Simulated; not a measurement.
NH2 on the 1x1 (111) surface of rock-salt TiN (cut with top plane Ti), one in a 2x1 cell, energies for each (15.6 Å²). Energies are against NH3(g) − ½ H2(g), without zero-point or thermal terms; each row is named by its start.

Host crystal: rock-salt TiN, a metal or without a clear band gap (PBE).

Method: PBE (plane waves to 420 eV, PAW).

Model: 17-atom slab, 7.2 Å thick at the start under the adsorbate (thin: gaps and levels are the slab's own), 5x10x1 mesh, Fermi-Dirac 0.1 eV, dipole correction, 6 atoms held, the rest relaxed; each run with such symmetry as its start has; spin only in the run started on top Ti, no spin-orbit, no U, no dispersion correction.

A negative adsorption energy means that the adsorbate is more stable on the surface than in its reference. The top Ti, bridge and hollow starts all end in the same three-fold hollow over Ti. The moment of the top Ti run lies in the slab, chiefly on the held Ti atoms of the bottom face, not on NH2; its lower energy comes from that spin polarisation, not from a better site. Heights count from the host atoms within 0.3 Å of the top one.

```json
[
 {"starting site": "top Ti", "E_ads (eV)": "-1.50", "height (Å)": "1.45", "nearest host atom (Å)": "Ti 2.16", "bonded to": "3 Ti", "Δ work function (eV)": "-1.93", "lateral drift (Å)": "1.7", "moment (μB)": "1.0"},
 {"starting site": "over N at depth 1.1 Å", "E_ads (eV)": "-1.43", "height (Å)": "1.48", "nearest host atom (Å)": "Ti 2.16", "bonded to": "3 Ti", "Δ work function (eV)": "-1.85", "lateral drift (Å)": "0.2", "moment (μB)": "–"},
 {"starting site": "hollow Ti-Ti-Ti over Ti at depth 2.3 Å", "E_ads (eV)": "-1.46", "height (Å)": "1.45", "nearest host atom (Å)": "Ti 2.16", "bonded to": "3 Ti", "Δ work function (eV)": "-1.93", "lateral drift (Å)": "0.1", "moment (μB)": "–"},
 {"starting site": "bridge Ti-Ti (span 3.0 Å)", "E_ads (eV)": "-1.46", "height (Å)": "1.45", "nearest host atom (Å)": "Ti 2.16", "bonded to": "3 Ti", "Δ work function (eV)": "-1.92", "lateral drift (Å)": "0.9", "moment (μB)": "–"}
]
```
